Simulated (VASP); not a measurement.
**LiF: transverse stress against strain**

LiF (rock salt, Fm-3m, 8.338 Å³/atom and stress up to 0.15 GPa in the relaxed cell, cube axes along x, y and z) under an equal strain ε along x and y, with z held. PBE in VASP (plane waves, PAW), 600 eV, 14×14×14 Γ-centred mesh, Gaussian smearing 0.05 eV; ions are relaxed, or left where forces stay under 0.02 eV/Å, within the symmetry of each cell. Stress is positive for a compressed cell.

Here s stands for strain and y for stress zz.

```
strain (%)  stress zz (GPa)
----------  ---------------
-1.50                  1.31
-1.00                  0.82
-0.50                  0.32
0.00                  -0.15
0.50                  -0.61
1.00                  -1.05
1.50                  -1.49
3.00                      ?
```

Taking a straight line for y over the 7 complete rows: Means: s 0, y -0.121. About the means, the sum of products is -6.5350 and the sum of squares of s is 7.0000; the slope is their ratio. Least squares gives y = -0.121 - 0.9336·s. Residuals (row less fit): 0.031, 0.007, -0.026, -0.029, -0.022, 0.005, 0.031; standard error 0.028 (degrees of freedom: 5). The slope gives the elastic constant 2C12 = 93 ± 1 GPa (± standard error of the fit, which holds the terms cut off).

Question: Estimate the missing y (s = 3.00); what did the run itself give?

Answer: y = -0.121 - 0.9336 × 3.0 = -2.922 GPa. The calculation gives -2.72 GPa, 0.202 GPa above the prediction (5.0 % of the range of y in the table). The row lies outside the fitted rows, so this is an extrapolation. From the scatter of the fitted rows alone, a prediction at this place has a standard error of 0.044 GPa, so the miss is 4.6 times that.

A polynomial of degree 2 through the 12 other runs of the series gives -2.72 there, so most of the miss is curvature that the fit leaves out. Rows are the converged runs of the series near zero and its far end, less any whose ions stayed unrelaxed beside relaxed ones; series whose fitted rows scatter by over a few per cent of the range, as at a crossing or softening among them, aren't shown in this form. Most that stay on the fit to the last digits aren't either.
